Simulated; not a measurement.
The starting structures come from a database of crystals and need not be the phases stable at ambient conditions.

By PBEsol, the system below comes out a metal.

Data:

```
CELL_PARAMETERS angstrom
      3.15946     0.00000     0.00000
      0.00000     3.15946     0.00000
      0.00000     0.00000     3.15946
ATOMIC_POSITIONS crystal
  Al 0.00000 0.00000 0.00000
  Au 0.50000 0.50000 0.50000
```

Space group of this cell: Pm-3m, CsCl type. The cell is strained (all lengths scaled by 0.98); by PBEsol its mean pressure is 2.3 GPa.

The current flows along the normal of the first two printed cell vectors, the (001) plane of the conventional cell. No spin-orbit coupling; the value is a mean over 0.1 eV about the Fermi level.

Problem. Estimate the ballistic conductance per area that PBEsol returns for this system.

Solution. 0.89 × 10¹⁵ S/m² for both spins.
